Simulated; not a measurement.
# A computed series for PbF2: thickness series

The reference is PbF2 in the fluorite structure (space group Fm-3m, No. 225).

```yaml
crystal:
  lattice:
    - [0.00000, 3.00043, 3.00043]
    - [3.00043, 0.00000, 3.00043]
    - [3.00043, 3.00043, 0.00000]
  atoms:
    - { symbol: Pb, position: [0.00000, 0.00000, 0.00000] }
    - { symbol: F, position: [0.75000, 0.75000, 0.75000] }
    - { symbol: F, position: [0.25000, 0.25000, 0.25000] }
```

Cartesian axes are those of the cell as printed.

Free-standing slabs (3 atom(s) a layer) normal to [111] with 15 Å of vacuum; in-plane cell held at bulk.

Method: PBE, PAW, 420 eV (no spin-orbit coupling), earlier PAW set.

Notes on the quantities. excess energy per area of both faces: slab less bulk energy over the cell's area: twice a surface energy.

```json
[
 {"variant": "base", "excess energy per area of both faces": "–", "gap character": "–", "change of the spacing d23 from its bulk value of 0.866 Å": "–", "band gap": "4.43 eV", "change of the spacing d12 from its bulk value of 0.866 Å": "–"},
 {"variant": "1 layer", "excess energy per area of both faces": "–", "gap character": "indirect, K → Γ", "change of the spacing d23 from its bulk value of 0.866 Å": "–", "band gap": "3.58 eV", "change of the spacing d12 from its bulk value of 0.866 Å": "-5.9 %"},
 {"variant": "2 layers", "excess energy per area of both faces": "0.35 J/m²", "gap character": "indirect, K → Γ", "change of the spacing d23 from its bulk value of 0.866 Å": "+12.3 %", "band gap": "4.52 eV", "change of the spacing d12 from its bulk value of 0.866 Å": "-23.0 %"},
 {"variant": "3 layers", "excess energy per area of both faces": "0.41 J/m²", "gap character": "indirect, K → M", "change of the spacing d23 from its bulk value of 0.866 Å": "+4.2 %", "band gap": "4.25 eV", "change of the spacing d12 from its bulk value of 0.866 Å": "-18.5 %"},
 {"variant": "4 layers", "excess energy per area of both faces": "0.39 J/m²", "gap character": "indirect, K → M", "change of the spacing d23 from its bulk value of 0.866 Å": "+6.9 %", "band gap": "4.28 eV", "change of the spacing d12 from its bulk value of 0.866 Å": "-20.0 %"},
 {"variant": "5 layers", "excess energy per area of both faces": "0.40 J/m²", "gap character": "indirect, K → M", "change of the spacing d23 from its bulk value of 0.866 Å": "+6.1 %", "band gap": "4.23 eV", "change of the spacing d12 from its bulk value of 0.866 Å": "-19.2 %"},
 {"variant": "6 layers", "excess energy per area of both faces": "0.40 J/m²", "gap character": "indirect, K → M", "change of the spacing d23 from its bulk value of 0.866 Å": "+6.3 %", "band gap": "4.22 eV", "change of the spacing d12 from its bulk value of 0.866 Å": "-19.6 %"}
]
```

The excess energy carries the mismatch between the slab's and the bulk's meshes. Spin-orbit coupling, missing from the scalar runs, can matter with Pb. Whether these cells are dynamically stable was not tested. k-point labels follow each cell's own Brillouin zone.
